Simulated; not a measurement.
System: BaClF (P4/nmm, No. 129, 6 atoms in the cell; start COD 1530187). Method: G0W0@PBEsol (hard PAW, contour deformation, complete-basis limit).

Run with largest k mesh 6×6×4 (not extrapolated in the mesh).

Cell (measured lattice):

```
CELL_PARAMETERS angstrom
      4.41580     0.00000     0.00000
      0.00000     4.41580     0.00000
      0.00000     0.00000     7.24800
ATOMIC_POSITIONS crystal
  Cl 0.50000 0.00000 0.64910
  Cl 0.00000 0.50000 0.35090
  F  0.00000 0.00000 0.00000
  F  0.50000 0.50000 0.00000
  Ba 0.50000 0.00000 0.20445
  Ba 0.00000 0.50000 0.79555
```

### Question
What does this level give for the band gap?

### Answer

- band gap: 8.12 eV

Note: the file's cell can be that of a phase stable at another temperature; cell and atoms aren't relaxed at this level; the gap holds a correction of +0.40 eV to the complete basis.

Spin–orbit coupling is not included.

The computed numbers hold no vibrational or temperature effects.
